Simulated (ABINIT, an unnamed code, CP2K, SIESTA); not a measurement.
# One structure in several programs: ZrN (Fm-3m, 2 atoms in the cell)

Self-consistent single point.

```
ZrN
1.0
    0.00000     2.33992     2.33992
    2.33992     0.00000     2.33992
    2.33992     2.33992     0.00000
Zr N
1 1
Direct
  0.50000   0.50000   0.50000
  0.00000   0.00000   0.00000
```

Shared settings, as the unnamed code writes them: kpoints.mp_grid.grid = 8 8 8; scf.occupations.method = fermi_dirac; scf.occupations.width = 0.05 eV. Potentials and cutoffs stand in the table.

```
code                                                                                                                            model  pressure (GPa)       cutoff
------  -----------------------------------------------------------------------------------------------------------------------------  --------------  -----------
SIESTA  GGA PBEsol, numerical atomic orbitals DZP, PseudoDojo PBEsol standard norm-conserving potentials (rewritten from UPF to PSML)          -15.49  grid 350 Ry
unnamed                                                                                       PBEsol, default PAW files made with PBE          -18.83      default
CP2K                                                       PBEsol, GPW, DZVP-MOLOPT-SR-GTH basis, GTH-PBE potentials (GTH_POTENTIALS)          -18.04  grid 500 Ry
ABINIT                                                 PBEsol, norm-conserving pseudopotentials (PseudoDojo nc-sr-04 PBEsol standard)          -18.22        42 Ha
```

The spread over the programs that give each value: pressure within 3.34 GPa.

SIESTA and CP2K use small atom-centred bases, whose incompleteness enters pressures, forces and empty levels differently from a plane-wave cutoff. The unnamed code's pressure is given at a fixed set of plane waves, as the other plane-wave codes print theirs; with its correction for the finite basis it is -18.46 GPa (the shift of 0.36 GPa shows how far the cutoff is from converged). In the pressure, SIESTA (by 3.04) lies more than 1 GPa from the median of the plane-wave programs.

The starting cell comes from a database of computed structures (which also holds hypothetical and non-ambient phases and stackings), without a prior relaxation at this level. Its lattice was rescaled by a random factor within 2.5 % of one.

Left out of this page: GPAW, Elk and FLEUR (not drawn, or without a comparable value).

Keys are those of the unnamed code.
